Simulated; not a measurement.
Effect of 3 layers on ZnAu

Take ZnAu in the CsCl type structure (space group Pm-3m, No. 221; a = 3.187 Å) as the base. Axes: x, y, z lie along the cube axes.

The change: a free-standing slab of 3 layers (6 atoms, 2 a layer) is cut normal to [110], with 15 Å of vacuum and the in-plane cell held at bulk.

Calculations: PBE/PAW, no spin-orbit coupling. k-mesh 15×10×1 (Γ-centred); smearing 0.05 eV (Fermi–Dirac), for the changed cell.

The band gap is still zero and the excess energy per area of both faces (slab less bulk energy over the cell's area: twice a surface energy) comes out as 1.4 J/m² (uncertain by up to 0.07 J/m²). The thickness between the outermost nuclei is 4.66 Å.

Final structure:

```
CELL_PARAMETERS angstrom
      3.18677     0.00000     0.00000
      0.00000     4.50678     0.00000
      0.00000     0.00000    19.50678
ATOMIC_POSITIONS crystal
  Zn 0.50000 0.75000 0.38045
  Au 0.00000 0.25000 0.38445
  Zn 0.50000 0.25000 0.50000
  Au 0.00000 0.75000 0.50000
  Zn 0.50000 0.75000 0.61955
  Au 0.00000 0.25000 0.61555
```

Cost of the whole job for the changed cell (relaxation, final SCF and bands): around 3 core-minutes (rough).

The excess energy carries the mismatch between the slab's and the bulk's meshes. Stability against distortions was not tested.
